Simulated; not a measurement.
Start of a relaxation of fluorite-type NiSi2 (1 1 1) on zinc-blende GaP (1 1 1) (film strained to the substrate, started from cuts of the bulks and a machine-learned relaxation; of A or B type as the cell shows), prepared with a machine-learned potential:

```xyz
19
Lattice="3.8942 0.0000 -0.0135 -1.9471 3.3725 -0.0042 2.0197 -0.9266 25.5913" Properties=species:S:1:pos:R:3 pbc="T T T"
Ga    -1.9079     2.5737     1.1045
Ga     0.0905     1.6138     4.3052
Ga     2.0786     0.5404     7.4648
Ga     4.0151    -0.6412    10.6315
Ga     0.0979     1.5490    13.8038
P      0.0456     1.4607     1.9241
P      2.0436     0.4953     5.0786
P      4.0287    -0.5839     8.2549
P      0.1215     1.6038    11.4357
P      2.0482     0.4228    14.5750
Ni     3.9973     1.5377    17.6131
Ni     2.0707     2.7138    20.5762
Ni     2.0842     0.4881    23.4966
Si     2.0482     0.4149    16.8999
Si     2.0547     2.6811    18.2189
Si     4.0133     1.5760    19.8764
Si     2.0739     0.4748    21.2347
Si     2.0836     2.7305    22.9376
Si     4.0304     1.6157    24.1888
```

Computed with PBE (plane waves to 420 eV, PAW). No spin–orbit coupling; the runs are not spin-polarised. Its k-point mesh 9×9×1, Fermi–Dirac width 0.05 eV.

Held fixed: cell quantities a, b, gamma; free forces relaxed under 0.04 eV/Å.

Question: What does it relax into, and how much energy is released?

Answer: The energy falls by 0.191 eV, and the end has space group P1.

```xyz
19
Lattice="3.8942 0.0000 -0.0123 -1.9471 3.3725 -0.0114 2.0293 -0.9751 25.9793" Properties=species:S:1:pos:R:3 pbc="T T T"
Ga    -1.8743     2.6092     1.2151
Ga     0.0839     1.5013     4.3928
Ga     2.0403     0.3922     7.5669
Ga     3.9973    -0.7160    10.7419
Ga     0.1137     1.5472    13.9206
P      0.0753     1.4889     2.0197
P      2.0334     0.3812     5.1937
P      3.9899    -0.7275     8.3687
P      0.1057     1.5364    11.5457
P      2.0633     0.4273    14.7307
Ni     4.0177     1.5666    17.8619
Ni     2.0838     2.7181    20.8864
Ni     2.0949     0.4902    23.8674
Si     2.0686     0.4392    17.0290
Si     2.0724     2.6945    18.4384
Si     4.0286     1.5895    20.1372
Si     2.0857     0.4735    21.5996
Si     2.0934     2.7354    23.3244
Si     4.0439     1.6190    24.7209
```
